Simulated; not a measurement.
Worked calculations on one periodic cell of amorphous Ti$_{48}$O$_{96}$: Ti48O96, 144 atoms, volume 1865.7 Å³, made by a melt-quench on the CHGNet potential and relaxed with DFT. O atoms were pushed apart under 1.9 Å during the dynamics, to hinder bonds among them. It is a model cell: composition and starting density were chosen by hand, and all elements were melted together. Cycles of charging were run to anneal it. The numbers are results of PBE, scalar-relativistic without spin-orbit coupling (plane waves to 420 eV, PAW), not measurements. Sampling: a 2×2×2 Γ-centred mesh; Fermi-Dirac width 0.02 eV; no spin polarisation. Its volume was held where the quench left it, its shape was free, and it stands at a mean pressure of 2.1 GPa with stress components up to 2.1 GPa; the relaxation ran on the zone centre alone. Its density went from a set 3.41 to 3.41 g/cm³. The cell is small and was quenched far faster than a real film, so it is one sample of the glass.

Task: Count formal charges (Ti +4, O -2). What does the count lead one to expect at the Fermi level, and what does the calculation give?

Result: 48 × (+4) + 96 × (-2) = 0. The charges balance, so the anion-derived valence states can be full and a gap can open. On this mesh the highest filled and lowest empty level lie 2.59 eV apart, the PBE gap of this cell, with a localised state at one edge or both.

Four energies for an added electron at PBE on the zone centre alone (charged cells in a uniform background, spin-polarised): neutral at the neutral geometry -174643.842 eV; charged at the neutral geometry -174635.441 eV; charged and relaxed -174635.537 eV; neutral at the charged geometry -174643.620 eV.

Task: Find the two relaxation energies and their sum, the reorganisation energy.

Result: On charging: -174635.441 − (-174635.537) = 0.096 eV. On discharging: -174643.620 − (-174643.842) = 0.222 eV. The sum is 0.318 eV. The carrier's level spreads over 10 of the 144 atoms' worth, so it counts as partly localised, most on one Ti atom with neighbours O 1.85 Å, O 1.85 Å, O 1.96 Å, O 1.97 Å, O 2.07 Å, O 2.29 Å (neutral geometry). The values are uncorrected: the image energy of a point charge in this cell, 2.84 × 14.40 / (2 × 12.3) = 1.7 eV before screening, is screened by electrons alone at the fixed geometry and by ions too after relaxing, and the carrier can be spread before it relaxes, so the charging term can be off by up to that value times 1/ε∞, some tenths of an eV. The discharging term compares two neutral cells and holds no image energy itself. PBE's self-interaction favours spread-out carriers, so a hybrid can localise more.

Four energies for a hole at PBE on the zone centre alone (charged cells in a uniform background, spin-polarised): neutral at the neutral geometry -174643.842 eV; charged at the neutral geometry -174649.420 eV; charged and relaxed -174649.709 eV; neutral at the charged geometry -174643.120 eV.

Task: Find the two relaxation energies and their sum, the reorganisation energy.

Result: On charging: -174649.420 − (-174649.709) = 0.289 eV. On discharging: -174643.120 − (-174643.842) = 0.722 eV. The sum is 1.011 eV. The carrier's level spreads over 4 of the 144 atoms' worth, so it counts as localised, most on one O atom with neighbours Ti 1.80 Å, Ti 2.06 Å, Ti 2.38 Å (neutral geometry). The values are uncorrected: the image energy of a point charge in this cell, 2.84 × 14.40 / (2 × 12.3) = 1.7 eV before screening, is screened by electrons alone at the fixed geometry and by ions too after relaxing, and the carrier can be spread before it relaxes, so the charging term can be off by up to that value times 1/ε∞, some tenths of an eV. The discharging term again compares two neutral cells. PBE's self-interaction favours spread-out carriers, so a hybrid can localise more.
